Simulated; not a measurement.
Take ZrSiO4 (space group I4_1/amd, No. 141; a = 6.6163 Å, c = 5.9767 Å) as the base. Axes: x, y, z lie along a, b, c of the conventional cell.

Level of theory: PBEsol, PAW, 420 eV (scalar-relativistic without spin-orbit coupling).

For the base:

Shortest interatomic distance: 1.630 Å

Modification: the cell is compressed by 0.79 % along y with no lateral relaxation, atoms relaxed at fixed cell.

Problem. What happens to the stress, energy relative to the base and shortest interatomic distance?

Solution. The stress (xx, yy, zz, yz, xz, xy; compression positive) is (0.55, 3.31, 1.22, 0.00, 0.00, 0.00) GPa; the energy grows by 0.9 meV/atom; the shortest interatomic distance decreases by 0.0030 Å to 1.628 Å.

The cells carry an imposed strain or load. Stability against distortions was not tested.
